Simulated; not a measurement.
MgO2H2 (P-3m1, No. 164) was calculated with HSE06 (plane waves, PAW).

Settings: plane-wave cutoff 460 eV, 9×9×6 k mesh (along the axes of the cell as run), Fermi–Dirac smearing 0.01 eV, scalar-relativistic PAW data made under PBE.

Computed at the level's own relaxed cell.

Question: Predict the band gap, lattice constant a and lattice parameter c.

Answer: 
- band gap = 6.16 eV (on the SCF k mesh)
- lattice constant a = 3.150 Å
- lattice parameter c = 4.791 Å

The computed numbers hold no vibrational or temperature effects.

Cost on a shared machine: roughly 26 core-minutes.
